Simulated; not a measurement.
# TiAl: response to strain

Take TiAl (space group P4/mmm, No. 123; a = 2.824 Å, c = 4.075 Å; relaxed with 0.1 eV smearing) as the base. Axes: x, y, z lie along a, b, c of the conventional cell.

Strains are applied to the cell and any free atomic positions relax.

Method: PBE (PAW, no spin-orbit coupling).

Notes on the quantities. pressure: mean of the normal stresses, compression positive; energy relative to the base: free energy F.

| case | shortest interatomic distance | pressure | energy relative to the base |
|---|---|---|---|
| base | 2.824 Å | 0.0 GPa | 0 meV/atom |
| uniaxial strain ε_xx = −1.50 % | ___ | 1.8 GPa | +2.3 meV/atom |
| uniaxial strain ε_xx = −1.00 % | 2.796 Å | 1.2 GPa | +1.0 meV/atom |
| uniaxial strain ε_xx = −0.50 % | ___ | 0.6 GPa | +0.3 meV/atom |
| uniaxial strain ε_xx = +0.50 % | 2.824 Å | -0.6 GPa | +0.3 meV/atom |
| uniaxial strain ε_xx = +1.00 % | 2.824 Å | -1.1 GPa | +1.0 meV/atom |
| uniaxial strain ε_xx = +1.50 % | 2.824 Å | -1.6 GPa | +2.2 meV/atom |
| uniaxial strain ε_xx = +2.00 % | 2.824 Å | -2.1 GPa | +3.8 meV/atom |
| uniaxial strain ε_xx = +2.50 % | 2.824 Å | -2.6 GPa | +5.9 meV/atom |
| uniaxial strain ε_xx = +3.00 % | 2.824 Å | -3.1 GPa | ___ |

Problem. Fill in the withheld entries from the trend.

Solution. 
- uniaxial strain ε_xx = −1.50 %, shortest interatomic distance: 2.782 Å
- uniaxial strain ε_xx = −0.50 %, shortest interatomic distance: 2.810 Å
- uniaxial strain ε_xx = +3.00 %, energy relative to the base: +8.4 meV/atom

Stability against distortions was not tested. The final runs are not spin-polarised.
